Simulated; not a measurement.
**MgTe: response to strain**

The reference is MgTe in the wurtzite structure (space group P6_3mc, No. 186; a = 4.5609 Å, c = 7.4128 Å). Axes: x lies along a and z along c of the hexagonal cell.

Strains are applied to the cell and any free atomic positions relax; under biaxial strain the out-of-plane vector relaxes too; under stress the whole cell relaxes.

Method: PBEsol (plane waves to 420 eV, PAW, no SOC), earlier PAW set.

Notes on the quantities. energy relative to the base: free energy F.

```json
[
 {"case": "base", "electron mass": "0.15 mₑ along c, 0.17 mₑ across (at Γ)", "width of the top valence band": "1.40 eV", "band gap": "2.39 eV", "energy relative to the base": "0 meV/atom", "volume per atom": "33.38 Å³"},
 {"case": "biaxial strain −1.75 %, plane normal [001], relaxed out of plane", "electron mass": "0.15 mₑ out of plane, 0.18 mₑ in plane (at Γ)", "width of the top valence band": "1.54 eV", "band gap": "2.38 eV", "energy relative to the base": "–", "volume per atom": "32.74 Å³"},
 {"case": "isotropic strain −1.04 %", "electron mass": "0.16 mₑ along c, 0.17 mₑ across (at Γ)", "width of the top valence band": "1.47 eV", "band gap": "2.53 eV", "energy relative to the base": "+3.7 meV/atom", "volume per atom": "32.35 Å³"},
 {"case": "uniaxial stress, 3 GPa tension along z", "electron mass": "0.13 mₑ along z, 0.18 mₑ across (at Γ)", "width of the top valence band": "1.57 eV", "band gap": "1.96 eV", "energy relative to the base": "+20 meV/atom", "volume per atom": "34.28 Å³"},
 {"case": "uniaxial stress, 2 GPa compression along z", "electron mass": "0.82 mₑ along z, 0.21 mₑ across (at Γ)", "width of the top valence band": "1.68 eV", "band gap": "2.07 eV", "energy relative to the base": "+15 meV/atom", "volume per atom": "32.60 Å³"}
]
```

With Te present, leaving out spin-orbit coupling can change the band edges. Masses are band curvatures over ±0.01 Å⁻¹ around the edge. Stability under load was not tested beyond the relaxation.

The program is a code for electronic structure.
